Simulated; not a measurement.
The slab is Si(100) 2x1 dimer surface, one row of 4 dimers, 5 layers, bottom layer H-capped and fixed, every top atom capped by H; cell 7.7 x 15.3 Å; H removed to leave two bare dimers; about 5 Å thick over its heavy atoms, 24 atoms held; the lower dihydride is canted and the layers over it are shifted sideways by a few tenths of an Å, alike in all states. Method: PBE-D3(BJ) (plane waves to 420 eV, PAW). Sampling: 2x1x1 k points. The slab states were run without spin polarisation. Results hold for this slab, coverage and mesh. Electronic energies at 0 K: ends relaxed, saddle points by climbing-image NEB or a search from the band's top, no zero-point energy. The saddle order is not shown. The relaxed ends are local minima reached from one prepared geometry each. The two bare dimers are neighbours in the row and tilt the same way at the start and at the top of the path, not alternately as in the ground state of clean Si(100), so the barrier holds for this tilt pattern.

The reaction: H2 dissociates at its H-H bond, H on Si and H on Si (intradimer).

Start:

```csv
atom,x (Å),y (Å),z (Å)
Si(5),1.064,6.385,6.460
Si(7),4.699,6.388,6.374
Si(30),1.456,8.292,7.836
Si(32),3.672,8.321,7.179
Si(34),1.058,10.167,6.425
Si(36),4.686,10.272,6.390
H(a0),4.588,6.436,10.415
H(a1),3.894,6.410,10.126
```

End:

```csv
atom,x (Å),y (Å),z (Å)
Si(5),1.063,6.336,6.426
Si(7),4.688,6.438,6.381
Si(30),1.634,8.297,7.608
Si(32),4.036,8.326,7.622
Si(34),1.055,10.220,6.385
Si(36),4.682,10.223,6.389
H(a0),4.595,8.286,9.015
H(a1),1.108,8.306,9.015
```

Question: Give the geometry at the top of the path.

Answer: 
```
atom    x (Å)  y (Å)  z (Å)
------  -----  -----  -----
Si(5)    1.08   6.40   6.47
Si(7)    4.72   6.36   6.36
Si(30)   1.48   8.31   7.83
Si(32)   3.82   8.33   7.26
Si(34)   1.06  10.17   6.41
Si(36)   4.69  10.30   6.35
H(a0)    4.23   8.31   8.91
H(a1)    3.26   8.32   8.93
```
It lies 0.50 eV over the start.
